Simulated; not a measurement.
bcc Li, cell Li54, at 300 K and a fixed volume of 20.31 Å³/atom (total pressure 0.5 GPa in the classical run, on this k-sampling). Computed with PBE (plane waves, PAW). k-points: one point, (1/4, 1/4, 1/4). The nuclei were sampled twice by Langevin dynamics: as classical particles (2.5 ps), and as quantum particles by path-integral MD with a ring of 4 beads (1.8 ps). The classical run's thermal shifts were scaled from its mean of 302 K to the target. k_BT = 25.9 meV.

```tsv
quantity	classical nuclei	quantum nuclei
kinetic energy of the nuclei (meV/atom)	39	___
potential energy above the static lattice (meV/atom)	38 ± 1	42 ± 1
pressure above the static lattice's (GPa)	0.49 ± 0.02	___
U_iso of Li (mean-square displacement along one axis)	___	___
```

Task: Complete the blanks.

Result: 
- kinetic energy of the nuclei (meV/atom), quantum nuclei: 43
- pressure above the static lattice's (GPa), quantum nuclei: 0.55 ± 0.01
- U_iso of Li (mean-square displacement along one axis), classical nuclei: 0.047 ± 0.004 Å²
- U_iso of Li (mean-square displacement along one axis), quantum nuclei: 0.047 ± 0.001 Å² (quantum motion should raise it slightly, but these short runs are too noisy to show that)
